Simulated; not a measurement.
The parent structure is BP in the zinc blende structure (space group F-43m, No. 216; a = 4.537 Å).

The other end (x = 1) is AlP in the zinc blende structure (space group F-43m, No. 216): 20.56 Å³/atom, gap 1.93 eV.

All numbers come from r2SCAN, spin-orbit coupling left out.

Al replaces a fraction x of B; each row is one arrangement (x, atoms in the cell, starting space group or random), fully relaxed.

One change was made to it. Results:

| quantity | base | after |
|---|---|---|
| mean first-shell distances | – | B–P 2.023 Å (end compound 1.964 Å), Al–P 2.367 Å (end compound 2.372 Å) |
| mixing energy | – | +125 meV/atom |
| band gap | 1.41 eV | 1.41 eV |

**Question.** Name the change that was made.
A) x(Al) = 0.25, 8 atoms, I-42m
B) x(Al) = 0.75, 8 atoms, Pmm2
C) x(Al) = 0.75, 8 atoms, I-42m
D) x(Al) = 0.5, 4 atoms, R3m

**Answer.** C, x(Al) = 0.75, 8 atoms, I-42m. For comparison, the mixing energy in the other runs: x(Al) = 0.5, 4 atoms, R3m gives +0.317 eV/atom; x(Al) = 0.25, 8 atoms, I-42m gives +0.209 eV/atom; x(Al) = 0.75, 8 atoms, Pmm2 gives +157 meV/atom.

Each cell is one ordered arrangement of few atoms, which overstates ordering effects compared with a random alloy. Whether these cells are dynamically stable was not tested.
